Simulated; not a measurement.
A structure of fcc Rh (0 0 1) on zinc-blende ZnS (0 0 1) (film strained to the substrate, started from cuts of the bulks and a machine-learned relaxation; slabs S5Zn6 and Rh12, which can lie off the formulas) off equilibrium:

```xyz
23
Lattice="3.8492 0.0000 -0.1149 0.0000 3.8492 -0.0772 -1.2029 0.6896 26.9638" Properties=species:S:1:pos:R:3 pbc="T T T"
S     -0.6491     1.6936     2.2331
S     -0.4365     1.8504     7.6538
S      1.3870     3.7060     4.8448
S     -0.2751     1.9335    13.0983
S      1.5843     3.8281    10.2778
Zn    -0.5813     3.6523     3.5042
Zn     1.2295     1.4955     0.7559
Zn    -0.3776     3.8047     8.9737
Zn     1.4389     1.8167     6.2393
Zn    -0.3472     3.8754    14.5136
Zn     1.6183     1.9310    11.7186
Rh    -0.2655     3.9120    18.2366
Rh     1.6559     1.9844    18.2012
Rh     1.6140     3.8753    16.2653
Rh    -0.3214     1.9589    16.3588
Rh    -0.1602     3.9816    22.0616
Rh     1.7613     2.0587    22.0389
Rh     1.7079     3.9406    20.0803
Rh    -0.2210     2.0170    20.1772
Rh    -0.0422     4.0733    25.8765
Rh     1.8869     2.1485    25.8596
Rh     1.8257     4.0334    23.9217
Rh    -0.1008     2.1043    24.0020
```

Calculation: PBE (plane waves to 420 eV, PAW). Scalar-relativistic, without spin–orbit coupling; the runs are not spin-polarised. Its k-point mesh 8×8×1, Fermi–Dirac width 0.05 eV.

Task: What forces act on the atoms (eV/Å, in the order given), and what is the pressure?

Result: 
```
atom      Fx      Fy      Fz
----  ------  ------  ------
S1     0.025  -0.092  -0.197
S2    -0.039  -0.015   0.008
S3    -0.006  -0.021  -0.162
S4    -0.057   0.005   0.228
S5    -0.026  -0.014   0.148
Zn6    0.008   0.011   0.376
Zn7   -0.012   0.089   0.308
Zn8   -0.016  -0.009   0.038
Zn9    0.029  -0.023  -0.007
Zn10   0.013  -0.045  -0.413
Zn11  -0.025  -0.009  -0.316
Rh12  -0.016  -0.007  -0.405
Rh13   0.013  -0.003  -0.394
Rh14   0.004   0.037   0.778
Rh15   0.033  -0.014   0.500
Rh16   0.006   0.028   0.076
Rh17   0.036   0.029   0.088
Rh18  -0.003   0.032  -0.101
Rh19   0.059   0.041  -0.035
Rh20  -0.005   0.021  -0.785
Rh21  -0.038  -0.034  -0.501
Rh22  -0.004  -0.019   0.437
Rh23   0.021   0.012   0.330
```

Pressure: -2.14 GPa.
